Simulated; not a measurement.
Consider HfO₂ in the fluorite structure (space group Fm-3m, No. 225).

```
HfO2
1.0
    0.00000     2.52945     2.52945
    2.52945     0.00000     2.52945
    2.52945     2.52945     0.00000
Hf O
1 2
Cartesian
  0.00000   0.00000   0.00000
  1.26472   1.26472   1.26472
  3.79417   3.79417   3.79417
```

Cartesian axes are those of the cell as printed.

Method: plane-wave PAW DFT at the r2SCAN level (unnamed code 500 eV), no spin-orbit coupling, earlier PAW set.

Base values:

| Property | Result |
|---|---|
| Hole mass | 0.28 mₑ along k, 2.9 mₑ across (at X) |

One thing is altered: the symmetric strain tensor [0.0128 0.0129 -0.0108; 0.0129 -0.0032 0.0038; -0.0108 0.0038 0.0049]; the atoms relax in the strained cell.

Q: How does this affect the hole mass, valley order, energy relative to the base and stress?

A: The hole mass goes from 0.28 mₑ along k, 2.9 mₑ across (at X) to 2.9 mₑ along x, 0.28 mₑ along y, 2.5 mₑ along z (at X); the valley order (the lowest conduction-band minima on the path, energy above the VBM, named in the base's zone) is X along [001] 4.17 eV; X along [010] 4.18 eV; X along [100] 4.18 eV; Γ 4.23 eV; the energy rises by 6.8 meV/atom; the stress (xx, yy, zz, yz, xz, xy; compression positive) comes out as (-7.41, 0.24, -3.65, -0.58, 1.54, -1.82) GPa.

With Hf present, leaving out spin-orbit coupling can change the band edges. The levels and masses belong to the bands next to the band gap. Masses are band curvatures over ±0.01 Å⁻¹ around the edge. Along k means along the line from Γ to the band edge. Whether these cells are dynamically stable was not tested. This is not the structure that HfO2 has at room temperature and ambient pressure.
